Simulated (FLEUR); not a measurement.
Input and output of a self-consistent single point for TiIn (P4/mmm, 2 atoms in the cell) (FLEUR).

Computed with PBEsol, all-electron FLAPW (FLEUR), scalar-relativistic valence run with FLEUR.

The change in words: lattice scaled by 0.98. Reference geometry:
```xyz
2
Lattice="2.9635 0.0000 0.0000 0.0000 2.9635 0.0000 0.0000 0.0000 4.2393" Properties=species:S:1:pos:R:3 pbc="T T T"
Ti     1.4818     1.4818     2.1197
In     0.0000     0.0000     0.0000
```

Reference input (self-consistent single point, DFT, PBEsol, all-electron FLAPW (FLEUR), scalar-relativistic valence): Kmax = 4.5 1/bohr; GmaxXC = 22.5 1/bohr; xcFunctional = PBEs; jspins = 1; l_soc = F; mode = hist; fermiSmearingEnergy = 0.00367493 Htr; mesh (inpgen div1-3) = 15 15 10; inpgen gamma flag = true; Gmax = 22.5 1/bohr; numbands = 0; maxIterBroyd = 15. This run's input differs from it in these lines:

```diff
@@ -3,5 +3,5 @@
 &input film=f /
-5.6002241573 0.0000000000 0.0000000000
-0.0000000000 5.6002241573 0.0000000000
-0.0000000000 0.0000000000 8.0111235190
+5.4882200899 0.0000000000 0.0000000000
+0.0000000000 5.4882200899 0.0000000000
+0.0000000000 0.0000000000 7.8509011998
 1.0
@@ -44,5 +44,5 @@
          <bravaisMatrix>
-            <row-1>    5.6002241572999996     0.0000000000000000     0.0000000000000000</row-1>
-            <row-2>    0.0000000000000000     5.6002241572999996     0.0000000000000000</row-2>
-            <row-3>    0.0000000000000000     0.0000000000000000     8.0111235189999999</row-3>
+            <row-1>    5.4882200899000004     0.0000000000000000     0.0000000000000000</row-1>
+            <row-2>    0.0000000000000000     5.4882200899000004     0.0000000000000000</row-2>
+            <row-3>    0.0000000000000000     0.0000000000000000     7.8509011998000000</row-3>
          </bravaisMatrix>
```

Output (repeated stretches shortened):

```
 Iteration:     1   Distance:       8.96739262 me/bohr^3
 Iteration:     2   Distance:       8.08918011 me/bohr^3
 Iteration:     3   Distance:       4.70067868 me/bohr^3
 Iteration:     4   Distance:       2.50914018 me/bohr^3
 Iteration:     5   Distance:       2.05714874 me/bohr^3
   [... 9 lines left out ...]
 Iteration:    15   Distance:       0.00002321 me/bohr^3
 Iteration:    16   Distance:       0.00002052 me/bohr^3
 Iteration:    17   Distance:       0.00001149 me/bohr^3
 Iteration:    18   Distance:       0.00000313 me/bohr^3
 Run finished successfully
 Stop message:
   Structural relaxation: Done

[file out, last iteration]
             iter=     19
[...]
          total density-effective poten   -1.1065284445E+04
          total charge density-energy d   -1.9866665514E+02
 Updated energy parameters for spin:           1
[...]
 fermi energy and band-weighting factors:
    0.910049    0.942315

[...]
FERMIE:
          first approx. to ef    (T=0)  :   0.404726 htr   (energy of the highest occ. eigenvalue)
          number of occ. states  (T=0)  :       3568
          first approx. to seigv (T=0)  : -28.814719 htr
          sum of weights of occ. states :  16.502667
          sum of semicore charge        :   0.000000 e
FERHIS:  Fermi-Energy by histogram:
          bandgap                     :   0.000012 htr
   [... lines left out ...]
          charge neutrality (T=0)     :   0.005333    (zero if the highest occ. eigenvalue is "entirely" occupied)
     EF_NEWTON:  Adjust Fermi-Energy by Newton-Method.
 Direct bandgap for spin            1 :    1.3562457811043205E-002  Htr
 ---->    free energy=                     -6733.4873544667 htr
   [... lines left out ...]
      extrapolation for T->0
 ---->    total electron energy=           -6733.4864374558 htr
 ***** TOTAL FORCES ON ATOMS *****
 TOTAL FORCE FOR ATOM TYPE=  1  X=  2.744   Y=  2.744   Z=  3.925
                       FX_TOT= 0.000000 FY_TOT= 0.000000 FZ_TOT= 0.000000
 TOTAL FORCE FOR ATOM TYPE=  2  X=  0.000   Y=  0.000   Z=  0.000
                       FX_TOT= 0.000000 FY_TOT= 0.000000 FZ_TOT= 0.000000
 Structural relaxation: Done
```

The run converged in 18 iterations. FLEUR gives forces in its relaxation mode, with a further iteration, so its stop message speaks of a relaxation. Against the reference run the free energy rises by 16.7 meV/atom.

The starting cell comes from a database of computed structures (which also holds hypothetical and non-ambient phases and stackings), without a prior relaxation at this level. Its lattice was rescaled by a random factor within 2.5 % of one. For this run, on top of that: lattice scaled by 0.98. Spin polarisation is off. Values depend on the basis (sphere radii, cutoffs, local orbitals), which need not be converged. The log's line on a gap gives a spacing of levels on this mesh, which the program prints for metals too.

Cost on one core of a shared machine: roughly 6 min.
